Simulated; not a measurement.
## (AlAs)7/(MgS)9 zinc blende (110) superlattice on AlAs (MgS held in this type, which need not be the stable form)

A (110) superlattice of 7 layers of AlAs and 9 of MgS (both in the zinc blende type), in-plane lattice that of AlAs; the cell holds Al7As7Mg9S9 (MgS held in this type, which need not be the stable form). Offsets are the edge of MgS less that of AlAs.

Methods: PBE (plane waves to 420 eV, PAW); HSE06 (plane waves to 420 eV, PAW). Geometries and values that name no level are of the first. No spin–orbit coupling; PBE gaps are too small against experiment. Its k-point mesh 6×4×1, Fermi–Dirac width 0.01 eV. HSE06 ran on meshes of its own (5×4×5); its edges and gaps are taken over the mesh and over extra points off it, mostly where PBE has its edges.

* **period**: 32.21 Å
* **in-plane lattice vector**: 4.051 Å
* **strain of bulk MgS held on this lattice, in plane and along the normal**: +0.55 and +0.51 %, then -0.46 %
* **PBE gap of the superlattice over the mesh and listed points off it**: 1.56 eV
* **valence offset, MgS less AlAs (PBE)**: -1.86 eV
* **valence offset, MgS less AlAs (HSE06 edges on the PBE line-up)**: -2.16 eV

```yaml
crystal:
  lattice:
    - [4.05122, 0.00000, 0.00000]
    - [0.00000, 5.72716, 0.00000]
    - [0.00000, 0.00000, 32.20941]
  atoms:
    - { symbol: Al, position: [0.00000, 0.98054, 0.00122] }
    - { symbol: As, position: [0.50000, 0.22295, 0.99973] }
    - { symbol: Al, position: [0.50000, 0.46375, 0.06290] }
    - { symbol: As, position: [0.00000, 0.71503, 0.06214] }
    - { symbol: Al, position: [0.00000, 0.96624, 0.12533] }
    - { symbol: As, position: [0.50000, 0.21615, 0.12584] }
    - { symbol: Al, position: [0.50000, 0.46627, 0.18844] }
    - { symbol: As, position: [0.00000, 0.71640, 0.18844] }
    - { symbol: Al, position: [0.00000, 0.96624, 0.25156] }
    - { symbol: As, position: [0.50000, 0.21615, 0.25105] }
    - { symbol: Al, position: [0.50000, 0.46375, 0.31399] }
    - { symbol: As, position: [0.00000, 0.71503, 0.31475] }
    - { symbol: Al, position: [0.00000, 0.98054, 0.37567] }
    - { symbol: As, position: [0.50000, 0.22295, 0.37716] }
    - { symbol: Mg, position: [0.50000, 0.51326, 0.43884] }
    - { symbol: S, position: [0.00000, 0.76889, 0.43861] }
    - { symbol: Mg, position: [0.00000, 0.02918, 0.50110] }
    - { symbol: S, position: [0.50000, 0.27473, 0.50268] }
    - { symbol: Mg, position: [0.50000, 0.52809, 0.56442] }
    - { symbol: S, position: [0.00000, 0.77611, 0.56346] }
    - { symbol: Mg, position: [0.00000, 0.02711, 0.62600] }
    - { symbol: S, position: [0.50000, 0.27515, 0.62637] }
    - { symbol: Mg, position: [0.50000, 0.52728, 0.68844] }
    - { symbol: S, position: [0.00000, 0.77570, 0.68844] }
    - { symbol: Mg, position: [0.00000, 0.02711, 0.75089] }
    - { symbol: S, position: [0.50000, 0.27515, 0.75051] }
    - { symbol: Mg, position: [0.50000, 0.52809, 0.81247] }
    - { symbol: S, position: [0.00000, 0.77611, 0.81343] }
    - { symbol: Mg, position: [0.00000, 0.02918, 0.87579] }
    - { symbol: S, position: [0.50000, 0.27473, 0.87421] }
    - { symbol: Mg, position: [0.50000, 0.51326, 0.93805] }
    - { symbol: S, position: [0.00000, 0.76889, 0.93827] }
```
